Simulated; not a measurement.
## Worked sum: energy of one form of Si over another

This concerns the energy of one form of Si over another. The value is E(A) − E(B), in meV per atom.

A: Si (Cmcm), 12 atoms in the primitive cell; this is the open-framework allotrope of silicon that is made by drawing the sodium out of a sodium–silicon compound with channels.
```
Si
1.0
   -3.85173     0.00000     0.00000
    1.92587    -5.37583     0.00000
    0.00000     0.00000    12.74929
Si
12
Direct
  0.75720   0.51439   0.55469
  0.24280   0.48561   0.05469
  0.75720   0.51439   0.94531
  0.24280   0.48561   0.44531
  0.42869   0.85739   0.34277
  0.57131   0.14261   0.84277
  0.42869   0.85739   0.15723
  0.57131   0.14261   0.65723
  0.97145   0.94291   0.59051
  0.02855   0.05709   0.09051
  0.97145   0.94291   0.90949
  0.02855   0.05709   0.40949
```

B: Si (Fd-3m), 34 atoms in the primitive cell; this is the type-II clathrate framework of silicon with empty cages. Conventional face-centred cell, which is larger than the primitive one: a = b = c = 14.744 Å, α = β = γ = 90.00°.

The program with PAW potentials; structures come from PBE relaxations, nuclei static, no net charge. The program runs with its PAW set soft_1. Other levels take these structures. The lattices are those relaxed with PBE, so at other levels the solids can be strained, which adds to the spread. Larger cells are relaxed from a start prepared with the learned potential CHGNet, on a coarser mesh till forces fall under 0.03 eV/Å, which some starts already meet. A dispersion term (D3(BJ), or D4 for r2SCAN) was computed beside these levels and is taken off wherever the name lacks it. Space groups of crystals are read within 0.01 Å.

Total energies of the cells in eV, at zero smearing width. They compare only within one column; the weights balance every element.

```
cell           atoms  weight           PBE        PBEsol
-------------  -----  ------  ------------  ------------
A: Si (Cmcm)      12   +17/6   -7628.66205   -7456.79257
B: Si (Fd-3m)     34      −1  -21615.84236  -21128.43342
```

PBE: 17/6 × (-7628.66205) − (-21615.84236) = 1.300 eV; dividing by 34 atoms gives 38 meV/atom.

PBEsol: 17/6 × (-7456.79257) − (-21128.43342) = 0.854 eV; dividing by 34 atoms gives 25 meV/atom.

What follows from the PBE value: Against the thermal energy at 300 K, k_BT = 25.9 meV, the difference of 38.2 meV per atom is 1.5 k_BT. To turn the order at 1000 K, where k_BT = 86.2 meV, the higher one would need 0.44 k_B per atom more entropy.
